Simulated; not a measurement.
The parent structure is Ba₂ZnN₂ (space group I4/mmm, No. 139; a = 4.124 Å, c = 12.794 Å).

Levels (PAW): PBEsol (420 eV, spin-orbit coupling left out); PBEsol+SOC (420 eV, spin-orbit coupling included).

The geometry is relaxed with PBEsol.

PBEsol gap character: indirect, Γ → X (0.421 eV), almost level with the direct gap at X (0.425 eV)
PBEsol smallest direct gap: 0.43 eV
PBEsol width of the top valence band: 1.12 eV

With PBEsol+SOC at the same geometry, the gap stays indirect, Γ → X, and falls from 0.42 eV to 0.36 eV; the smallest direct gap drops by 0.02 eV (0.43 eV → 0.41 eV); the width of the top valence band increases by 0.07 eV, from 1.12 eV to 1.19 eV; the hole mass is 2.2 mₑ along c, 0.46 mₑ across (at Γ).

Single points use the geometry relaxed with PBEsol. Differences between runs with and without spin-orbit coupling are approximate. Masses are band curvatures over ±0.01 Å⁻¹ around the edge. Stability against distortions was not tested.
